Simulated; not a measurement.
## Worked example: self-consistent single point of a (100) slab of KBr (cut from a parent of space group no. 225; 8 atoms in the cell) in the unnamed code

Method of the run: PBE (plane waves, PAW; the unnamed code).

The input file:

Unnamed-code input:
```yaml
# KBr
crystal:
  lattice:
    - [4.573454, 0.000000, 0.000000]
    - [-4.573454, 4.573454, 0.000000]
    - [0.000000, 0.000000, 23.883600]
  atoms:
    - { symbol: Br, position: [0.000000, 0.000000, 0.293088] }
    - { symbol: Br, position: [0.000000, 0.500000, 0.431028] }
    - { symbol: Br, position: [0.000000, 0.000000, 0.568972] }
    - { symbol: Br, position: [0.000000, 0.500000, 0.706912] }
    - { symbol: K, position: [0.000000, 0.000000, 0.431028] }
    - { symbol: K, position: [0.000000, 0.500000, 0.293088] }
    - { symbol: K, position: [0.000000, 0.000000, 0.706912] }
    - { symbol: K, position: [0.000000, 0.500000, 0.568972] }
basis:
  ecutwfc: 420.0
kpoints:
  mp_grid: { grid: [5, 5, 1] }
hamiltonian:
  xc: pbe
  pseudopotentials: { kind: paw }
scf:
  occupations: { method: gaussian, width: 0.272 }
output:
  forces: true
  eigenvalues: true
  stress: true
```

Output, abridged:

```
WARN dft: RAYON_NUM_THREADS=1 ignored (pool sized by the plan → 1); use --threads N
Pseudopotentials: kind: paw
Pseudopotential: Br, paw, valence charge 7
Pseudopotential: K, paw, valence charge 9
Crystal: 8 atoms, lattice volume = 499.561 Å³
Basis set: ecut = 420 eV, 9839 PW (Γ), exchange–correlation on 64×90×320 points (8 copies of the dense FFT grid, shifted against one another)
Bands: 40, of which v1, the nominal top of the filled ones, is band 32 counted from 1 (31 counted from 0)
Symmetry: 16 space group operations
Space group: P4/nmm (ITA 129), of the structure as read, at distance tolerance 7.9e-5 Å
k-points: 6 of 25
Initial density: superposition of atomic densities (neutral atoms: chi_scale 0, normalization atom), corrected by the library's trained network
Initial wavefunctions: pseudopotential atomic-orbital guess
Eigensolver: davidson
Functional: x = pbe(κ = 0.804, μ = 0.2195149727645171), c = pbe(β = 0.06672455060314922)
SCF iter   1: F=—  HF=-17297.661889 eV  |F-HF|=—  |Δ(HF+E_count)|=         —  Δρ=2.99e-4  dr2=1.10e-3  ethr=1.77e-3  ⟨swp⟩=9.0  Hψ=1161  notcnv=0
all-band conjugate gradients solve this SCF's bands
preconditioner: auto → Resta (q_TF=auto, 1.937 Å⁻¹)
SCF iter   2: F=—  HF=-17297.663357 eV  |F-HF|=—  |Δ(HF+E_count)|=   1.47e-3  Δρ=1.77e-4  dr2=3.39e-4  ethr=1.72e-6  ⟨swp⟩=3.2  Hψ=649  notcnv=0
SCF iter   3: F=—  HF=-17297.663523 eV  |F-HF|=—  |Δ(HF+E_count)|=   1.66e-4  Δρ=7.51e-5  dr2=3.41e-5  ethr=5.30e-7  ⟨swp⟩=2.2  Hψ=398  notcnv=0
SCF iter   4: F=—  HF=-17297.663635 eV  |F-HF|=—  |Δ(HF+E_count)|=   1.12e-4  Δρ=2.62e-5  dr2=3.61e-6  ethr=5.33e-8  ⟨swp⟩=2.2  Hψ=363  notcnv=0
SCF iter   5: F=—  HF=-17297.663642 eV  |F-HF|=—  |Δ(HF+E_count)|=   7.38e-6  Δρ=4.64e-6  dr2=2.83e-7  ethr=5.63e-9  ⟨swp⟩=2.0  Hψ=393  notcnv=0
iter 6 met the thresholds in force, and the SCF goes on: an eigenvalue changes by 20.49 meV, over its tolerance of 10.00 meV (output.eigenvalues, Limitations)
SCF iter   6: F=-17297.663642 eV  HF=-17297.663642 eV  |F-HF|=9.13e-8  |Δ(HF+E_count)|=   7.11e-8  Δρ=1.39e-6  dr2=8.40e-9  ethr=1.56e-10  ⟨swp⟩=13.0  Hψ=1283  notcnv=0
SCF iter   7: F=-17297.663642 eV  HF=-17297.663642 eV  |F-HF|=1.26e-9  |Δ(HF+E_count)|=   9.25e-8  Δρ=2.83e-7  dr2=4.80e-10  ethr=1.31e-11  ⟨swp⟩=6.0  Hψ=863  notcnv=0
SCF 1 converged in 7 iterations: F = -17297.663642 eV  dr2 = 4.80e-10
SCF converged after 7 iterations
an eigenvalue changed by more than its tolerance at an iteration that met the thresholds in force, so the SCF went on 1 time …
Free energy (F): -17297.663642 eV
Harris-Foulkes:  -17297.663642 eV  (|F-HF|=1.26e-9)
Internal energy: -17297.663642 eV  (E = F + TS)
E sigma→0 (E₀):  -17297.663642 eV
Fermi energy:    0.389981 eV
--- Per-component energies (eV) ---
  E_band       = -721.801638
  E_kinetic    = 1554.760394
  E_local      = -18331.002871  (includes V_loc(G=0)·N_el)
  E_nonlocal   = 331.645647
  E_hartree    = 8481.631218
  E_xc         = -1602.765533
  E_vxc        = -1078.940395  (∫ρ·V_xc dr)
  E_paw        = -12113.597628  (= ΣΔE_a)
  E_vpaw       = -161.527274  (= ΣTr[D̂ρ^β])
  E_aug_tail   = -0.000014  (compensation charges beyond the density's cutoff)
  E_ewald      = 4381.665145
  E_smearing   = -0.000000  (= −TS)
  E_closure    = -0.000000  (closes the sum)
  Σ components = -17297.663642   (vs F -17297.663642, Δ=0.00e0)
--- Forces (eV/Å), atoms counted from 1 ---
  atom   1  Br     0.00000000     0.00000000    -0.11930475
  atom   2  Br     0.00000000     0.00000000    -0.01933651
  atom   3  Br     0.00000000     0.00000000     0.01933651
  atom   4  Br     0.00000000     0.00000000     0.11930475
  atom   5  K      0.00000000     0.00000000    -0.01057386
  atom   6  K      0.00000000     0.00000000     0.01161788
  atom   7  K      0.00000000     0.00000000    -0.01161788
  atom   8  K      0.00000000    -0.00000000     0.01057386
  max |Σ_I F_I| component: 0.00e0 eV/Å
--- Stress (GPa, compression-positive) ---
        0.738764       0.000000       0.000000
        0.000000       0.738764       0.000000
        0.000000       0.000000       0.372878
  P = ⅓ Tr σ = 0.6168 GPa (6.168 kbar)
  The stress holds the Pulay correction. Without it, at fixed plane waves, as pw.x and ABINIT print it: P = 0.6137 GPa
--- Band table (eV; the first three rows and the last of 6) ---
  k-point 0: bands = ["-29.8167", "-29.8167", "-29.5119", "-29.5076", "-14.2198", "-14.1898", "-14.0627", "-14.0408", "-13.3434", "-13.3291", "-13.2936", "-13.2936", "-13.2935", "-13.2935", "-13.0273", "-13.0273", "-13.0072", "-13.0072", "-12.9942", [...]
  k-point 1: bands = ["-29.8158", "-29.8158", "-29.5106", "-29.5071", "-14.2743", "-14.2531", "-14.1583", "-14.1410", "-13.3452", "-13.3363", "-13.2882", "-13.2882", "-13.1921", "-13.1875", "-13.0199", "-13.0036", "-13.0023", "-12.9844", "-12.9022", [...]
  k-point 2: bands = ["-29.8144", "-29.8144", "-29.5080", "-29.5067", "-14.3503", "-14.3440", "-14.2778", "-14.2707", "-13.3435", "-13.3409", "-13.2795", "-13.2795", "-13.0878", "-13.0800", "-13.0059", "-12.9997", "-12.9446", "-12.9397", "-12.7863", [...]
  k-point 5: bands = ["-29.8123", "-29.8123", "-29.5054", "-29.5050", "-14.1888", "-14.1851", "-14.0688", "-14.0657", "-13.3443", "-13.3442", "-13.3302", "-13.3280", "-13.2689", "-13.2673", "-13.0842", "-13.0542", "-13.0365", "-13.0134", "-12.9483", [...]
```

The run converged in 7 iterations.

The starting cell comes from a database of computed structures (which also holds hypothetical and non-ambient phases and stackings), without a prior relaxation at this level. The slab is cut from that crystal, and its faces are unrelaxed. Its lattice was rescaled in the plane by a random factor within 2.5 % of one. Spin polarisation is off, though cut faces can carry moments; a gap of a slab can lie between surface states.
